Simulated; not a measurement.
The (000-1) surface of wurtzite AlN, N-terminated, 2x2 with 3 OH on 4 top atoms (bottom of the slab: 3 H on 4 bottom sites)

The numbers are results of PBE (plane waves to 420 eV, PAW), not measurements.

Slab: 49 atoms, 14.2 Å thick at the start with caps and adatoms; k 4x4x1, smearing 0.025 eV, dipole-corrected; 8 atoms held, the rest relaxed; no symmetry held; no spin, no spin-orbit, no U. It is one candidate, not shown to be the stable structure of the face.

```yaml
gap_of_the_slab_on_its_k_mesh: 2.19 eV
highest_filled_level_below_the_top_vacuum_level: 4.83 eV
energy_released_by_relaxation: 2.70 eV
cost: very roughly 18 core-minutes
```
